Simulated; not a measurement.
Start from CdTe in the zinc blende structure (space group F-43m, No. 216; a = 6.4892 Å).

Now apply this change: Se takes the place of Te on all its sites, then cell and atoms are relaxed.

Levels (PAW): PBEsol (420 eV, no spin-orbit coupling); r2SCAN (500 eV, no SOC); HSE06 (420 eV, scalar-relativistic without spin-orbit coupling).

At the geometry relaxed with PBEsol, these levels gave the following band gaps, in shuffled order: (a) 1.10 eV, (b) 0.48 eV, (c) 1.55 eV.

**Question.** Match each gap to its level.

**Answer.** (a) r2SCAN; (b) PBEsol; (c) HSE06.

Single points use the geometry relaxed with PBEsol. No phonon test of stability was made.
